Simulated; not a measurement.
Functionals compared on H on the unreconstructed (0001) surface of MoP (top plane P), one in a 2x2 cell, started at the site 'over Mo at depth 1.6 Å', in the program (plane waves, PAW). The structure was relaxed with PBE; the other rows are single points on it, each with its references at the same level. Adsorption energies are against the clean slab and half an H2 molecule; positive means unbound. Cutoff 420 eV (500 eV for r2SCAN).

Model: 29-atom slab, 9.6 Å thick at the start under the adsorbate (thin: gaps and levels are the slab's own), 5x5x1 mesh, Fermi-Dirac 0.1 eV, dipole correction, 12 atoms held, the rest relaxed; start symmetry kept, larger cells not searched; no spin, no spin-orbit, no U, no dispersion correction.

```
functional  adsorption energy (eV)  work function of the top face (eV)  change of the work function (eV)   rough cost of the single point
----------  ----------------------  ----------------------------------  --------------------------------  -------------------------------
PBE                           0.12                                5.79                              0.24                                –
RPBE                           ___                                 ___                               ___  around 2.4 core-minutes (rough)
```

Complete the blanks.


- RPBE, adsorption energy (eV): 0.26
- RPBE, work function of the top face (eV): 5.71
- RPBE, change of the work function (eV): 0.23

The program is an electronic-structure code.
